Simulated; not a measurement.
The reference is GaSe in the beta-GaS type structure (space group P6_3/mmc, No. 194; a = 3.754 Å, c = 16.118 Å; layered, stacked along the Cartesian z axis).

The values are results of r2SCAN+rVV10, PAW, 500 eV (no SOC), not measurements.

Free-standing slabs (4 atom(s) a layer) normal to the stacking axis with 15 Å of vacuum; in-plane cell relaxed.

One change was made to it. Results:

```csv
quantity,base,after
excess energy per area of both faces (slab less bulk energy over the cell's area: twice a surface energy),–,0.25 J/m²
gap character,–,"indirect, K–Γ (90 % along) → Γ"
band gap,1.47 eV,1.86 eV
```

Q: Which of these changes matches the shifts?
A. 1 layer
B. 4 layers
C. 2 layers
D. 3 layers

A: D, 3 layers. For comparison, the band gap in the other runs: 1 layer gives 2.59 eV; 4 layers gives 1.73 eV; 2 layers gives 2.09 eV.

Slab and bulk use different k-meshes, which limits the precision of the excess energy. Whether these cells are dynamically stable was not tested. Labels are those of the standard path for the cell's own space group.
